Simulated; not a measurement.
We consider BaS3 (P-42₁m, No. 113), described by LDA+SOC (PAW).

Run with plane-wave cutoff 520 eV, 6×6×8 k mesh (along the axes of the cell as run), Fermi–Dirac smearing 0.01 eV, PAW data made under PBE.

Cell (measured lattice):

```cif
data_Ba2S6
_chemical_formula_sum 'Ba2 S6'
_space_group_name_H-M_alt 'P 1'
_space_group_IT_number 1
_cell_length_a 6.87100
_cell_length_b 6.87100
_cell_length_c 4.16810
_cell_angle_alpha 90.000
_cell_angle_beta 90.000
_cell_angle_gamma 90.000
loop_
_space_group_symop_operation_xyz
  'x, y, z'
loop_
_atom_site_label
_atom_site_type_symbol
_atom_site_fract_x
_atom_site_fract_y
_atom_site_fract_z
_atom_site_occupancy
Ba1 Ba 0.00000 0.00000 0.00000 1
Ba2 Ba 0.50000 0.50000 0.00000 1
S1 S 0.00000 0.50000 0.20600 1
S2 S 0.50000 0.00000 0.79400 1
S3 S 0.17970 0.32030 0.47600 1
S4 S 0.67970 0.17970 0.52400 1
S5 S 0.32030 0.82030 0.52400 1
S6 S 0.82030 0.67970 0.47600 1
```

Task: Give the computed band gap and smallest direct gap on the k points sampled.

Result: 
* **band gap**: 1.27 eV (indirect)
* **smallest direct gap on the k points sampled**: 1.31 eV

Note: cell and atoms aren't relaxed at this level (largest force component 0.06 eV/Å, pressure -2.9 GPa).

Computed values are for the static lattice.

Cost on a shared machine: roughly 9 core-minutes.

The program is an electronic-structure code.
